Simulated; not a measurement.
CdTe (R3m), the program with PBE with spin-orbit coupling, rigid bands: Condition of this run: biaxial stress in (111) of -1 GPa (compression positive) (the target of the relaxation). band gap 0.40 eV, N_c = 3.31e17 cm⁻³ and N_v = 6.51e18 cm⁻³ at 300 K, direction-averaged conductivity masses of 0.0622 mₑ (electrons) and 0.404 mₑ (holes). Take k_BT = 0.02585 eV.

Q: What thermal injection velocity √(2k_BT/πm) limits a ballistic channel?

A: 2.16e7 cm/s for electrons and 8.46e6 cm/s for holes, a ratio of √(m_h/m_e) = 2.55, for dilute carriers and direction-averaged masses. The strain makes holes much lighter along [111] than in the (111) plane, so a real channel's hole velocity depends on its direction.

Q: Find the intrinsic carrier density and the intrinsic Fermi level.

A: n_i = √(N_c N_v) exp(−E_g/2k_BT) = 1.47e18 × exp(−7.74) = 6.4e14 cm⁻³. The level lies (k_BT/2) ln(N_v/N_c) = 39 meV from mid-gap (positive towards the conduction band). Each 0.1 eV added to the gap lowers n_i by a factor of 6.9.

Rigid, parabolic bands with the computed gap; masses take one relaxation time for all states. Geometry: cell and atoms relaxed with PBEsol.
